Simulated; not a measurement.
## How the cohesive energy of L1₂ (Cu3Au-type) Ni3Si moves with the method

No measured value is used here.

```csv
level (code),value (eV/atom),cell (Å³/atom)
LDA,6.44,10.07
PBE,5.16,10.78
r²SCAN,(withheld),10.40
PBE0,3.98,10.35
```

**Question.** Fill in the missing entries.

**Answer.** 
- r²SCAN, value (eV/atom): 5.09

PBE0: the run has no spin polarisation, so it can have missed a magnetic state. PBE0: the free atom's electronic state is in doubt. Each level is taken at its own relaxed cell. Cutoffs and k meshes differ between the levels. The program's density-functional and Hartree–Fock values are scalar-relativistic unless marked +SOC, with PAW data made under PBE.
